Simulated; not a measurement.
The parent structure is Ge in the diamond structure (space group Fd-3m, No. 227; a = 5.761 Å). Axes: x, y, z lie along the cube axes.

Computed with an electronic-structure code, PBE, PAW, cutoff 420 eV, no spin-orbit coupling.

For the base:

| Item | Result |
|---|---|
| Pressure | 0.0 GPa |
| Shortest interatomic distance | 4.714 bohr |
| Band gap | zero |

The change: the cell is stretched by 1.08 % along x with no lateral relaxation, atoms relaxed at fixed cell.

Predict the new pressure.

The pressure (mean of the normal stresses, compression positive) goes from zero to -0.6 GPa.

What happens to the shortest interatomic distance?

The shortest interatomic distance goes up by 0.017 bohr to 4.731 bohr.

Estimate the effect on the energy relative to the base.

The energy increases by 0.9 meV/atom.

What happens to the band gap?

The band gap stays zero.

A case with no gap was solved on a k-mesh chosen for an insulator, which is coarse for it. The cells carry an imposed strain or load. Whether these cells are dynamically stable was not tested. The zero or small gap of Ge can change with the level of theory.
